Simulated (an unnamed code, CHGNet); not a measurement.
# ZrSi2 (Cmcm, No. 63), enthalpy of formation

Reference value: -0.625 ± 0.02 eV/atom (measured, 298 K, copied from a table, unchecked, no zero-point or thermal correction; as tabulated in Wang et al. (2021), doi:10.1038/s41598-021-94550-5).

| level (code) | value (eV/atom) | difference (eV/atom) |
|---|---|---|
| CHGNet 0.3.0 (CHGNet) | -0.699 | -0.074 |
| LDA (unnamed code) | -0.761 | -0.136 |
| PBE (unnamed code) | -0.665 | -0.040 |
| PBEsol (unnamed code) | -0.761 | -0.136 |
| r²SCAN (unnamed code) | -0.662 | -0.037 |
| HSE06 (unnamed code) | -0.706 | -0.081 |
| PBE0 (unnamed code) | -0.705 | -0.080 |

Nearest, and too close to rank with a margin of 0.050 eV/atom (twice that across the reference) picked here for doubts on the reference and the settings, and for temperature and zero-point motion: r²SCAN (-0.037 eV/atom), PBE (-0.040 eV/atom), CHGNet 0.3.0 (-0.074 eV/atom), PBE0 (-0.080 eV/atom), HSE06 (-0.081 eV/atom). Farthest off: LDA (-0.136 eV/atom), PBEsol (-0.136 eV/atom). Within 0.2 eV/atom: CHGNet 0.3.0, LDA, PBE, PBEsol, r²SCAN, HSE06, PBE0. The lowest first-principles rung that does so: DFT without exact exchange (LDA, PBE, PBEsol, r²SCAN).

The measured value isn't corrected to a static lattice, so vibrations enter the comparison.  CHGNet 0.3.0, LDA, PBE, PBEsol, r²SCAN, HSE06, PBE0: the relaxation could not lower the start's symmetry, so the cell can be a saddle point above a distorted one. CHGNet 0.3.0: the energies of CHGNet 0.3.0 hold corrections fitted to measured formation enthalpies. Each level is taken at its own relaxed cell. Cutoffs and k meshes differ between the levels. The unnamed code's density-functional and Hartree–Fock values are scalar-relativistic unless marked +SOC, with PAW data made under PBE.

Machine-learned potentials (CHGNet 0.3.0) are trained on DFT data, which may include these solids.

Differences are worked out from the printed values.

The unnamed code is a quantum-chemistry and plane-wave program.
